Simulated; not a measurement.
# (Si)9/(AlP)1 zinc blende (110) superlattice on Si

A (110) superlattice of 9 layers of Si and 1 of AlP (both in the zinc blende type), in-plane lattice that of Si; the cell holds Si18Al1P1.

Level of theory: PBE (plane waves to 420 eV, PAW). Spin–orbit coupling is left out; PBE gaps are too small against experiment. Its k-point mesh 6×5×2, Fermi–Dirac width 0.01 eV.

- period: 19.38 Å
- in-plane lattice vector: 3.869 Å
- strain of bulk AlP held on this lattice, in plane and along the normal: -0.66 and -0.74 %, then +0.45 %
- PBE gap of the superlattice over the mesh and listed points off it: 0.62 eV

```xyz
20
Lattice="3.8690 0.0000 0.0000 0.0000 5.4673 0.0000 0.0000 0.0000 19.3823" Properties=species:S:1:pos:R:3 pbc="T T T"
Si     0.0000     0.0333     0.0070
Si     1.9345     1.3883     0.0239
Si     1.9345     2.7034     1.9708
Si     0.0000     4.0662     1.9119
Si     0.0000    -0.0230     3.8561
Si     1.9345     1.3426     3.8936
Si     1.9345     2.7094     5.8176
Si     0.0000     4.0757     5.8006
Si     0.0000    -0.0240     7.7433
Si     1.9345     1.3423     7.7433
Si     1.9345     2.7094     9.6690
Si     0.0000     4.0757     9.6860
Si     0.0000    -0.0230    11.6305
Si     1.9345     1.3426    11.5930
Si     1.9345     2.7034    13.5158
Si     0.0000     4.0662    13.5747
Si     0.0000     0.0333    15.4796
Si     1.9345     1.3883    15.4627
Al     1.9345     2.8393    17.4345
P      0.0000     4.2556    17.4345
```
